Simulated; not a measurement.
A worked fit of the energy of slabs against their depth, with one run withheld: a (110) slab of GaN (cut from a parent of space group no. 216; 12 atoms in the cell)

```
GaN
1.0
    4.49740     0.00000     0.00000
    0.00000     3.18014     0.00000
    0.00000     0.00000    21.95030
Ga N
6 6
Cartesian
  0.00000   2.38511   8.59012
  2.24870   0.79504   7.00000
  0.00000   2.38511  11.77021
  2.24870   0.79504  10.18009
  0.00000   2.38511  14.95031
  2.24870   0.79504  13.36029
  1.12435   2.38511   7.00000
  3.37305   0.79504   8.59012
  1.12435   2.38511  10.18009
  3.37305   0.79504  11.77021
  1.12435   2.38511  13.36029
  3.37305   0.79504  14.95031
```
(The smallest cell of the table.)

Method: PBE (plane waves, PAW).

Base settings: basis.ecutwfc = 420 eV; kpoints.mp_grid.grid = 3 5 1; hamiltonian.xc = pbe; hamiltonian.pseudopotentials = {kind: paw} (the program's default PAW files); scf.occupations.method = fermi_dirac; scf.occupations.width = 0.02 eV.

The starting cell has typed, rounded lattice constants, without a prior relaxation at this level. The slab is cut from that crystal, and its faces are unrelaxed. Its lattice was rescaled by up to half a per cent. Spin polarisation is off, though cut faces can carry moments; a gap of a slab can lie between surface states. Forces in the cell shown exceed 1 eV/Å.

Deep slabs follow E = 2Aγ + N·e, so a straight line through E against N gives the surface energy without a separate bulk run; a round N·e is taken off to keep the numbers short. The area A is 14.302 Å².

| atoms N | E − N·(-2083.837 eV) (eV) |
|---|---|
| 12 | 2.6006 |
| 16 | 2.1741 |
| 20 | ? |
| 24 | 1.3101 |
| 28 | 0.8786 |
| 36 | 0.0143 |

### Question
Fit the line to the 5 rows given and predict the withheld one.

### Answer
Means: x̄ = 23.200, ȳ = 1.3955. Σ(x − x̄)(y − ȳ) = -39.33 and Σ(x − x̄)² = 364.8, so b = -0.1078 and a = ȳ − b·x̄ = 3.8965; γ = a/2A = 2.183 J/m² (unrelaxed) and e = -2083.9448 eV per atom. The largest residual of the fitted rows is 0.0024. At x = 20 the line gives 1.7405 eV. The run gave 1.7422 eV, a miss of 0.0017 eV. The table is a window of a longer ladder. The rows were chosen because the form fits them, the withheld one included, so this shows the method and is no test of the form.

Left out of this page: 2 runs of the series outside the window shown, repeating another row's setting, or not comparable.

Keys are those of the program.
